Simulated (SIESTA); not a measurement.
A self-consistent single point of SrMn2As2 (P-3m1, 5 atoms in the cell) with SIESTA.

Method: GGA PBEsol, numerical atomic orbitals DZP, PseudoDojo PBEsol standard norm-conserving potentials (rewritten from UPF to PSML) run with SIESTA.

The change in words: lattice scaled by 0.98. Reference geometry:
```
CELL_PARAMETERS angstrom
      4.07631     0.00000     0.00000
     -2.03816     3.53019     0.00000
      0.00000     0.00000     7.35147
ATOMIC_POSITIONS crystal
  Sr 0.00000 0.00000 0.00000
  Mn 0.66667 0.33333 0.38768
  Mn 0.33333 0.66667 0.61232
  As 0.66667 0.33333 0.71796
  As 0.33333 0.66667 0.28204
```
Moments meant for the start (each program seeds them in its own way; μB, in the order of the atoms Sr Mn Mn As As): 0.0 4.0 4.0 0.0 0.0.

Reference input (self-consistent single point, DFT, GGA PBEsol, numerical atomic orbitals DZP, PseudoDojo PBEsol standard norm-conserving potentials (rewritten from UPF to PSML)): XC.functional = GGA; XC.authors = PBEsol; potentials = PseudoDojo PBEsol standard; PAO.BasisSize = DZP; PAO.EnergyShift = 0.01 Ry; MeshCutoff = 400 Ry; kgrid.MonkhorstPack = 5 5 3; OccupationFunction = FD; ElectronicTemperature = 100 meV; Spin = polarized; DM.InitSpin = [1 +0.00, 2 +4.00, 3 +4.00, 4 +0.00, 5 +0.00]; MaxSCFIterations = 150. This run's input differs from it in these lines:

```diff
@@ -11,7 +11,7 @@
 %endblock ChemicalSpeciesLabel
-LatticeConstant              4.076310 Ang
+LatticeConstant              3.994784 Ang
 %block LatticeVectors
      1.000000000    0.000000000    0.000000000
-    -0.500000000    0.866025400    0.000000000
-     0.000000000    0.000000000    1.803461955
+    -0.500000000    0.866025297    0.000000000
+     0.000000000    0.000000000    1.803461964
 %endblock LatticeVectors
@@ -20,6 +20,6 @@
      0.000000000    0.000000000    0.000000000  1
-     2.038157038    1.176728157    2.850017890  2
-    -0.000002038    2.353459843    4.501452110  2
-     2.038157038    1.176728157    5.278061401  3
-    -0.000002038    2.353459843    2.073408599  3
+     1.997393997    1.153193513    2.793017687  2
+    -0.000001997    2.306390487    4.411423313  2
+     1.997393997    1.153193513    5.172500460  3
+    -0.000001997    2.306390487    2.031940540  3
 %endblock AtomicCoordinatesAndAtomicSpecies
```

Output (repeated stretches shortened):

```
        iscf     Eharris(eV)        E_KS(eV)     FreeEng(eV)     dDmax    Ef(eV) dHmax(eV)
   scf:    1   -12535.432383   -12590.308974   -12590.453519  0.748514 -2.134639 23.521734
     spin moment: {S} , |S| = {        0.0        0.0    6.67707 }     6.67707
   scf:    2   -12618.330878   -12608.319005   -12608.491492  0.207663 -3.195667  8.546062
     spin moment: {S} , |S| = {        0.0        0.0    6.75842 }     6.75842
   scf:    3   -12611.842913   -12610.885670   -12611.058653  0.062047 -3.716952  3.111405
     spin moment: {S} , |S| = {        0.0        0.0    6.47931 }     6.47931
   [... lines left out ...]
     spin moment: {S} , |S| = {        0.0        0.0    5.49664 }     5.49664
   scf:   17   -12611.525944   -12611.526001   -12611.656570  0.000392 -3.888806  0.001732
     spin moment: {S} , |S| = {        0.0        0.0    5.49318 }     5.49318
   scf:   18   -12611.525783   -12611.525892   -12611.656571  0.000206 -3.888964  0.000403
     spin moment: {S} , |S| = {        0.0        0.0    5.49384 }     5.49384
   scf:   19   -12611.525878   -12611.525885   -12611.656571  0.000017 -3.888944  0.000367
     spin moment: {S} , |S| = {        0.0        0.0    5.49398 }     5.49398
SCF Convergence by DM+H criterion
max |DM_out - DM_in|         :     0.0000173688
max |H_out - H_in|      (eV) :     0.0003668883
SCF cycle converged after 19 iterations

Using DM_out to compute the final energy and forces

siesta: E_KS(eV) =           -12611.5259

siesta: E_KS - E_eggbox =    -12611.5259

siesta: Atomic forces (eV/Ang):
     1   -0.000000   -0.000000   -0.000001
     2   -0.000134    0.000080    0.029705
     3    0.000134   -0.000080   -0.029706
     4   -0.000132    0.000076   -0.094417
     5    0.000132   -0.000076    0.094419
   Tot   -0.000000    0.000000   -0.000000
   Max    0.094419
   Res    0.036143    sqrt( Sum f_i^2 / 3N )
   Max    0.094419    constrained

Stress tensor Voigt[x,y,z,yz,xz,xy] (kbar):      -34.05      -33.85      -51.47       -0.00        0.00        0.18
   [... lines left out ...]
siesta: FreeEng =    -12611.656571
siesta: Cell volume =         99.567470 Ang**3
siesta:          39.79006214         41.64221774  kBar
   [... lines left out ...]

              0.080   0.045

mulliken: Qtot =       32.253

Mulliken Atomic Populations:
Atom #   charge [q] valence [e]      Sz [e]  Species
     1     0.726966    9.273034   -0.011306  Sr
     2     0.520787   14.479213    2.909332  Mn
     3     0.520786   14.479214    2.909333  Mn
     4    -0.884269   15.884269   -0.156691  As
     5    -0.884269   15.884269   -0.156691  As
 Total     0.000000                5.493976
```

The run converged in 19 iterations. Against the reference run the free energy rises by 15.9 meV/atom, the pressure goes from 0.52 to 3.98 GPa, the largest force goes from 0.049 to 0.094 eV/Å and the size of the net moment goes from 1.26 to 1.10 μB/atom.

The starting cell comes from a database of computed structures (which also holds hypothetical and non-ambient phases and stackings), without a prior relaxation at this level. For this run, on top of that: lattice scaled by 0.98. Both runs are ferromagnetic, with the two Mn moments parallel, whereas the real compound is an antiferromagnet with opposed Mn moments. The energies, pressures, forces and net moments here belong to the ferromagnetic state, not to the ground state. Values carry the incompleteness of an atom-centred basis. With a pressure of about 4 GPa the cell is away from its equilibrium volume at this level.

Cost on one core of a shared machine: roughly 60 s.
